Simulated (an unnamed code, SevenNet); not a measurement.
For cubic perovskite PbTiO₃ (cubic high-temperature phase), the machine-learned potential SevenNet-0 (trained on PBE and PBE+U data) gives:

| Item | Value |
|---|---|
| lattice constant a | 3.972 Å |
| elastic constant C11 | 280 GPa |
| elastic constant C44 | 85.0 GPa |
| polycrystal shear modulus | 84.0 GPa |

### Question
What does HSE06 (plane waves, PAW; the unnamed code) give for the same quantities?

### Answer

- lattice constant a: 3.923 Å (drops by 1.2 %)
- elastic constant C11: 325 GPa (increases by 16 %)
- elastic constant C44: 114 GPa (goes up by 34 %)
- Voigt–Reuss–Hill shear modulus: 106 GPa (grows by 26 %)

For comparison: lattice constant a 3.93 Å (measured, 0 K, cubic phase extrapolated to 0 K; as tabulated in Bilc et al. (2008), arXiv:0805.0753).

Changes are worked out from the printed values.

Unless a cell is named, each level is at its own relaxed cell (SevenNet-0 12.53, HSE06 12.07 Å³/atom).

Levels without +SOC leave out spin–orbit coupling, which shifts energies and cells of such heavy elements.

Caveats: the relaxation could not lower the start's symmetry, so the cell can be a saddle point above a distorted one (SevenNet-0, HSE06). The unnamed code's density-functional and Hartree–Fock values are scalar-relativistic unless marked +SOC, with PAW data made under PBE.
